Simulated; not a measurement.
**TlBiS2, response to strain**

The parent structure is TlBiS2 (space group R-3m, No. 166; a = 4.1572 Å, c = 22.3342 Å (hexagonal axes)).

Strains are applied to the cell and any free atomic positions relax.

Computed with an electronic-structure code, PBE, PAW, cutoff 420 eV, spin-orbit coupling left out.

Notes on the quantities. pressure: mean of the normal stresses, compression positive.

| isotropic strain (%) | pressure (GPa) |
|---|---|
| -3 | 4.6 |
| -2.4 | 3.5 |
| -1.8 | 2.5 |
| -1.2 | ? |
| -0.6 | 0.8 |
| 0 | 0.0 |

Q: Fit P = P₀ − Bδ + Cδ² with δ = (1 + ε)³ − 1 to the rows shown and predict the withheld row.

A: Least squares on the printed values gives P₀ = 0.0 GPa, B = 39.0 GPa (at held cell shape), C = 153 GPa (largest residual 0.0 GPa); this predicts 1.6 GPa, and the run gives 1.6 GPa, in agreement.

Whether these cells are dynamically stable was not tested.
